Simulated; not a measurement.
Worked example: self-consistent single point of Mo2Rh (Fmm2, 3 atoms in the cell) in the unnamed code.

Method: PBEsol, default PAW files made with PBE (plane waves; the unnamed code).

The change in words: lattice scaled by 0.98; basis.ecutwfc: 420 eV → 190 eV. Reference geometry:
```
CELL_PARAMETERS angstrom
      0.00000     1.96783     6.19018
      1.86970     0.00000     6.19018
      1.86970     1.96783     0.00000
ATOMIC_POSITIONS crystal
  Mo 0.34462 0.34462 0.65538
  Mo 0.65942 0.65942 0.34058
  Rh 0.00000 0.00000 0.00000
```

Reference input (self-consistent single point, DFT, PBEsol, plane waves, default PAW files made with PBE): basis.ecutwfc = 420 eV; kpoints.mp_grid.grid = 8 8 8; hamiltonian.xc = pbesol; hamiltonian.pseudopotentials = {kind: paw} (the program's default PAW files); scf.occupations.method = gaussian; scf.occupations.width = 0.1 eV. This run's input differs from it in these lines:

Unnamed-code input:
```diff
@@ -3,5 +3,5 @@
   lattice:
-    - [0.00000000, 1.96782900, 6.19017900]
-    - [1.86970400, 0.00000000, 6.19017900]
-    - [1.86970400, 1.96782900, 0.00000000]
+    - [0.00000000, 1.92847200, 6.06637500]
+    - [1.83231000, 0.00000000, 6.06637500]
+    - [1.83231000, 1.92847200, 0.00000000]
   atoms:
@@ -11,3 +11,3 @@
 basis:
-  ecutwfc: 420.0
+  ecutwfc: 190.0
 kpoints:
```

Output, abridged:

```
SCF iter   1: F=—  HF=-16110.580752 eV  |F-HF|=—  |Δ(HF+E_count)|=         —  Δρ=1.63e-1  dr2=6.63e0  ethr=1.77e-3  ⟨swp⟩=4.3  Hψ=8434  notcnv=0
all-band conjugate gradients solve this SCF's bands
preconditioner: auto → Kerker (q_TF=auto, 2.750 Å⁻¹)
SCF iter   2: F=—  HF=-16108.584476 eV  |F-HF|=—  |Δ(HF+E_count)|=    2.00e0  Δρ=8.17e-2  dr2=1.42e0  ethr=1.77e-3  ⟨swp⟩=2.0  Hψ=5817  notcnv=0  defer=28
   [... lines left out ...]
SCF iter   5: F=—  HF=-16108.002578 eV  |F-HF|=—  |Δ(HF+E_count)|=   1.83e-4  Δρ=2.29e-4  dr2=8.09e-5  ethr=3.15e-6  ⟨swp⟩=1.1  Hψ=2546  notcnv=0  defer=24
SCF iter   6: F=—  HF=-16108.002458 eV  |F-HF|=—  |Δ(HF+E_count)|=   1.20e-4  Δρ=6.36e-5  dr2=8.26e-6  ethr=1.80e-7  ⟨swp⟩=2.1  Hψ=3028  notcnv=0  defer=24
SCF iter   7: F=—  HF=-16108.002457 eV  |F-HF|=—  |Δ(HF+E_count)|=   1.11e-6  Δρ=1.99e-5  dr2=2.57e-7  ethr=1.84e-8  ⟨swp⟩=2.1  Hψ=3343  notcnv=0  defer=24
SCF iter   8: F=-16108.002457 eV  HF=-16108.002457 eV  |F-HF|=3.37e-9  |Δ(HF+E_count)|=   1.64e-8  Δρ=3.49e-6  dr2=5.31e-9  ethr=2.22e-10  ⟨swp⟩=3.9  Hψ=7678  notcnv=0
SCF 1 converged in 8 iterations: F = -16108.002457 eV  dr2 = 5.31e-9
Free energy (F): -16108.002457 eV
Internal energy: -16107.993730 eV  (E = F + TS)
E sigma→0 (E₀):  -16107.998093 eV
Entropy (-TS):   -0.008727 eV (-2.909 meV/atom)
Fermi energy:    22.677336 eV
--- Forces (eV/Å), atoms counted from 1 ---
  atom   1  Mo     0.00000000     0.00000000     1.46404970
  atom   2  Mo     0.00000000     0.00000000    -1.21668259
  atom   3  Rh     0.00000000     0.00000000    -0.24735348
--- Stress (GPa, compression-positive) ---
      -22.603835       0.000000       0.000000
        0.000000     -11.762796       0.000000
        0.000000       0.000000      -4.929826
  P = ⅓ Tr σ = -13.0988 GPa (-130.988 kbar)
  The stress holds the Pulay correction. Without it, at fixed plane waves, as pw.x and ABINIT print it: P = -408.3408 GPa
```

The run converged in 8 iterations. Against the reference run the free energy goes up by 8.59 eV/atom, the pressure goes from -7.59 to -13.10 GPa and the largest force goes from 0.539 to 1.464 eV/Å. These changes mostly show the far too low cutoff, not the compression: nearly all of the energy rise is basis-set error, and compression alone would raise the pressure, not lower it.

The starting cell comes from a database of computed structures (which also holds hypothetical and non-ambient phases and stackings), without a prior relaxation at this level. Its lattice was rescaled by up to half a per cent. One atom was moved a little off its site on purpose. For this run, on top of that: lattice scaled by 0.98. Spin polarisation is off. The forces above 1 eV/Å are not converged with the cutoff and don't describe this geometry. The unnamed code's pressure includes its estimate of the finite-basis (Pulay) stress. Without the estimate this run gives -408.34 GPa. The cutoff lies below the one recommended for these files.
